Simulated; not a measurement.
## Several settings converged on KCl (Fm-3m, 2 atoms in the cell)

```yaml
crystal:
  lattice:
    - [0.00000, 3.13557, 3.13557]
    - [3.13557, 0.00000, 3.13557]
    - [3.13557, 3.13557, 0.00000]
  atoms:
    - { symbol: K, position: [0.00000, 0.00000, 0.00000] }
    - { symbol: Cl, position: [0.50000, 0.50000, 0.50000] }
```

Base method: PBE (plane waves, PAW).

Base settings: basis.ecutwfc = 30.9 Ry; kpoints.mp_grid.grid = 7 7 7; hamiltonian.xc = pbe; hamiltonian.pseudopotentials = {kind: paw} (the program's default PAW files); scf.occupations.method = fermi_dirac; scf.occupations.width = 0.0015 Ry.

The count of work is k-points × plane waves × bands × iterations; it is no time. 

**The force threshold of a relaxation**

On KCl (I4mm, 2 atoms in the cell): one atom moved by 0.15 angstrom.

In this ladder: relax = atoms.

The mesh stays at the base's, so the ladder's end is converged at best in this setting alone.

Only quantities that move along the ladder and can be compared are tabulated.

| relax.f_tol | free energy less the last step's (meV/atom) | largest force left (eV/Å) | relaxation steps |
|---|---|---|---|
| 0.2 eV/Å | 2.13 | 0.1103 | 2 |
| 0.1 eV/Å | 0.00 | 0.0045 | 3 |
| 0.05 eV/Å | 0.00 | 0.0045 | 3 |
| 0.03 eV/Å | 0.00 | 0.0045 | 3 |
| 0.02 eV/Å | 0.00 | 0.0046 | 4 |
| 0.01 eV/Å | 0.00 | 0.0046 | 4 |
| 0.005 eV/Å | 0.00 | 0.0046 | 4 |
| 0.002 eV/Å | 0.00 | 0.0001 | 5 |
| 0.001 eV/Å | 0.00 | 0.0001 | 5 |

Coarsest relax.f_tol that holds the free energy within 0.5 meV/atom of the last step, with all finer ones: 0.1 eV/Å; the step before is off by 2.1 meV/atom.

Coarsest relax.f_tol that holds the largest force left within 0.01 eV/Å of the last step, with all finer ones: 0.1 eV/Å; the step before is off by 0.11 eV/Å.

**The size of a vacancy's supercell**

On KCl (Fm-3m, 4 atoms in the cell), and larger cells.

Steps: 2 x 1 x 1 supercell, one K atom taken out, nothing relaxed; 2 x 2 x 1 supercell, one K atom taken out, nothing relaxed; and so on, with the mesh thinned in proportion. The cells are neutral, so the missing K atom leaves a hole in the Cl 3p states. No magnetic moments were set, and a spin-polarized state may lie lower.

Only quantities that move along the ladder and can be compared are tabulated.

```csv
atoms,energy of the cell with the vacancy less the whole one (holds the removed atom on the program's zero: only its change counts) (eV),count of work / last
4,1543.191,0.083
8,1543.084,0.20
16,1543.034,0.17
24,1543.058,0.84
36,1543.070,1.6
54,1543.079,1.0
```

Smallest size that holds the energy of the cell with the vacancy less the whole one (holds the removed atom on the program's zero: only its change counts) within 0.05 eV of the last step, with all finer ones: 8, at 0.20 of the last step's count of work; the step before is off by 0.11 eV.

On the base run: the starting cell has typed, rounded lattice constants, without a prior relaxation at this level. Its lattice was rescaled by up to half a per cent.

Keys are those of the program.
